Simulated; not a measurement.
GaSb (F-43m) under hydrostatic pressure (compression positive): hole conductivity mass by r2SCAN with spin-orbit coupling, rigid bands (plane waves, PAW). The unloaded cell, whose axes the loads refer to:

```
CELL_PARAMETERS angstrom
      0.00000     3.05585     3.05585
      3.05585     0.00000     3.05585
      3.05585     3.05585     0.00000
ATOMIC_POSITIONS crystal
  Ga 0.00000 0.00000 0.00000
  Sb 0.25000 0.25000 0.25000
```

```csv
hydrostatic pressure (compression positive) (GPa),volume per atom (Å³),hole conductivity mass (mₑ)
0,28.54,0.287
0.9,28.05,0.275
1.8,27.61,?
3.6,26.84,0.254
5.4,26.19,0.244
```

Q: Fit a straight line to ln(hole conductivity mass) against the load over the rows given, and predict the row at 1.8 GPa.

A: The means are x̄ = 2.475 GPa and ȳ = -1.3301; Σ(x − x̄)(y − ȳ) = -0.5449 and Σ(x − x̄)² = 18.43, so the slope is -2.96 % per GPa, and the rows given lie within 0.86 % of the line. At 1.8 GPa the line gives 0.270 mₑ; the calculation gives 0.266 mₑ, 1.4 % from it.

Masses are for dilute carriers at 300 K, harmonic means over directions unless an axis is named. Stresses and pressures are the targets of the relaxation. The structure type is held at every load. Geometry: cell and atoms relaxed with PBEsol.
